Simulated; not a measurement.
Worked sum: energy change on adding Cl to slab B from Cl2 (gas)

Subject: the energy change on adding Cl to slab B from Cl2 (gas). Reaction: cell B + 1/2 Cl2 (gas) → cell A. Negative: the products are lower in energy.

A: a slab of Pt (fcc, Fm-3m) cut along (111), 6 atoms, hexagonal cell of 2.81 Å (6.8 Å²), symmetry P3m1, 11.4 Å thick under 16 Å of vacuum, in-plane vectors held at the crystal's; planes from bottom to top: Pt × 5 | Cl, its two faces unlike (dipole correction applied); added, foreign or displaced atoms, above the top plane: Cl bound to 3 Pt at 2.82 Å; against B it holds Cl more, on a cell with one atom a plane, so Cl forms a full monolayer. Spin state of A with PBE: run without spin.

B: a slab of Pt (fcc, Fm-3m) cut along (111), 5 atoms, hexagonal cell of 2.81 Å (6.8 Å²), symmetry P-3m1, 9.2 Å thick under 16 Å of vacuum, in-plane vectors held at the crystal's; planes from bottom to top: Pt × 5; all atoms within 0.5 Å of the crystal's sites, so no reconstruction; spin state with PBE: run without spin.

Method: PAW, neutral cells at 0 K with nuclei at rest, on structures from PBE. The program runs with its default PAW set. Other levels take these structures. The lattices are those relaxed with PBE, so at other levels the solids can be strained, which adds to the spread. A D4 dispersion term was computed beside r2SCAN and is taken off here; LDA was run without one. Spin-orbit coupling is left out. Cell A has symmetry P3m1 and got no random move, so less symmetric positions, which may lie lower, weren't tried.

Total energies of the cells in eV, at zero smearing width. They compare only within one column; the weights balance every element.

```
cell                     atoms  weight        r2SCAN           LDA
-----------------------  -----  ------  ------------  ------------
A: Pt(111) slab with Cl      6      +1  -63765.69483  -62266.96448
B: Pt(111) slab              5      −1  -62682.41367  -61222.90105
Cl2 (gas)                    2    −1/2   -2167.03331   -2087.52176
```

r2SCAN: (-63765.69483) − (-62682.41367) − 1/2 × (-2167.03331) = 0.235 eV.

LDA: (-62266.96448) − (-61222.90105) − 1/2 × (-2087.52176) = -0.303 eV.

What follows from the r2SCAN value: Per mole of the reaction as written, 0.235 eV × 96.485 = 22.7 kJ.
